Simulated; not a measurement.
# Converging the k-point mesh: a (110) slab of SiRu (cut from a parent of space group no. 221; 10 atoms in the cell)

```yaml
crystal:
  lattice:
    - [2.90154, 0.00000, 0.00000]
    - [0.00000, 4.10340, 0.00000]
    - [0.00000, 0.00000, 22.20679]
  atoms:
    - { symbol: Si, position: [0.50000, 0.25000, 0.31522] }
    - { symbol: Ru, position: [0.00000, 0.75000, 0.31522] }
    - { symbol: Si, position: [0.50000, 0.75000, 0.40761] }
    - { symbol: Ru, position: [0.00000, 0.25000, 0.40761] }
    - { symbol: Si, position: [0.50000, 0.25000, 0.50000] }
    - { symbol: Ru, position: [0.00000, 0.75000, 0.50000] }
    - { symbol: Si, position: [0.50000, 0.75000, 0.59239] }
    - { symbol: Ru, position: [0.00000, 0.25000, 0.59239] }
    - { symbol: Si, position: [0.50000, 0.25000, 0.68478] }
    - { symbol: Ru, position: [0.00000, 0.75000, 0.68478] }
```

Method: LDA (PW92), default PAW files made with PBE (plane waves).

Base settings: basis.ecutwfc = 420 eV; kpoints.mp_grid.grid = 7 5 1; hamiltonian.xc = lda; hamiltonian.pseudopotentials = {kind: paw} (the program's default PAW files); scf.occupations.method = fermi_dirac; scf.occupations.width = 0.1 eV.

Only quantities that move along the ladder and can be compared are tabulated.

The count of work is k-points × plane waves × bands × iterations; it is no time. Core times come from one kind of shared machine, to one figure; runs under 30 s give none.

The starting cell comes from a database of computed structures (which also holds hypothetical and non-ambient phases and stackings), without a prior relaxation at this level. The slab is cut from that crystal, and its faces are unrelaxed. Its lattice was rescaled by up to half a per cent. Spin polarisation is off. In the base run, forces exceed 1 eV/Å.

| kpoints.mp_grid.grid | free energy less the last step's (meV/atom) | largest difference of a force vector from the last step's (eV/Å) | count of work / last | core time / last (rough) |
|---|---|---|---|---|
| 2 2 1 | 138.69 | 0.794 | 0.030 | – |
| 3 2 1 | -60.99 | 0.326 | 0.030 | – |
| 3 3 1 | 31.73 | 0.240 | 0.027 | – |
| 4 3 1 | 8.76 | 0.425 | 0.036 | – |
| 5 3 1 | 9.86 | 0.120 | 0.041 | – |
| 5 4 1 | 8.80 | 0.149 | 0.055 | – |
| 6 4 1 | 3.92 | 0.038 | 0.082 | – |
| 7 5 1 | 1.20 | 0.041 | 0.082 | – |
| 8 6 1 | -1.48 | 0.041 | 0.12 | – |
| 10 7 1 | 1.09 | 0.023 | 0.16 | – |
| 11 8 1 | -1.18 | 0.036 | 0.20 | 0.2 |
| 13 9 1 | -0.49 | 0.003 | 0.21 | 0.2 |
| 15 11 1 | -0.10 | 0.014 | 0.29 | 0.3 |
| 18 13 1 | -0.14 | 0.010 | 0.42 | 0.4 |
| 21 15 1 | 0.02 | 0.004 | 0.53 | 0.5 |
| 25 18 1 | -0.04 | 0.003 | 0.79 | 0.8 |
| 29 21 1 | 0.00 | 0.000 | 1.0 | 1 |

Coarsest kpoints.mp_grid.grid that holds the free energy within 2 meV/atom of the last step, with all finer ones: 7 5 1, at 0.082 of the last step's count of work; the step before is off by 3.9 meV/atom.

Keys are those of the program.
